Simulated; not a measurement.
# By hand: formation energy of SiC (rock salt, Fm-3m) from the elements

Consider the formation energy of SiC (rock salt, Fm-3m) from the elements. Reaction: C (graphite) + Si (diamond) → SiC (rock salt). The sign is products less reactants. The value is per atom of the solid.

SiC (rock salt, Fm-3m), 2 atoms in the cell; this is a structure built by hand that this text hasn't matched to a measured one. Conventional cell: a = 4.0167 Å, b = 4.0167 Å, c = 4.0167 Å, α = 90.00°, β = 90.00°, γ = 90.00°.

Setting: static, neutral cells (PAW) whose structures rest at the PBE+D3(BJ) level. The program runs with its PAW set soft_1. Other levels take these structures, unless marked own geometry. Space groups of crystals are read within 0.01 Å.

Total energies of the cells in eV, at zero smearing width. They compare only within one column; the weights balance every element.

```csv
cell,atoms,weight,PBE+D3(BJ),r2SCAN+D4 (own geometry)
SiC (rock salt),2,+4,-886.44187,-889.97444
C (graphite),4,−1,-1004.33948,-1006.96563
Si (diamond),2,−2,-1272.24642,-1278.37007
```

PBE+D3(BJ): 4 × (-886.44187) − (-1004.33948) − 2 × (-1272.24642) = 3.065 eV; dividing by 8 atoms gives 0.38 eV/atom.

r2SCAN+D4 (own geometry): 4 × (-889.97444) − (-1006.96563) − 2 × (-1278.37007) = 3.808 eV; dividing by 8 atoms gives 0.48 eV/atom.

What follows from the PBE+D3(BJ) value: A formula unit of SiC has 2 atoms, so it forms with 0.3831 × 2 = 0.766 eV, or 73.9 kJ/mol at 96.485 kJ/mol per eV.
